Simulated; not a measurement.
# Harmonic thermodynamics of zinc blende AlSb

Per mole of formula units at the relaxed static volume; finite displacements on a 6×6×6 mesh, DFT at the LDA level, k mesh 6×6×6; sums on an interpolated 12×12×12 mesh. Dynamical quadrupoles are not included, which affects long acoustic waves in this non-centrosymmetric crystal. Spin-orbit coupling is not included. Zero-point energy 7.07 kJ/mol.

| T (K) | F_vib (kJ/mol) | S (J/mol/K) | C_V (J/mol/K) |
|---|---|---|---|
| 100 | 6.05 | 24.3 | 27.7 |
| 150 | 4.51 | 37.3 | 36.1 |
| 200 | 2.36 | 48.4 | 40.9 |
| 250 | -0.30 | 57.8 | 43.7 |
| 300 | -3.40 | 66.0 | 45.4 |
| 400 | ? | ? | ? |
| 600 | -28.62 | 98.8 | 48.7 |
| 800 | -49.86 | 112.9 | 49.2 |
| 1000 | -73.57 | 123.9 | 49.4 |

Task: Complete the blanks.

Result: 
- 400, F_vib (kJ/mol): -10.69
- 400, S (J/mol/K): 79.3
- 400, C_V (J/mol/K): 47.3

No phase change or melting is allowed for: the numbers belong to this structure as given.
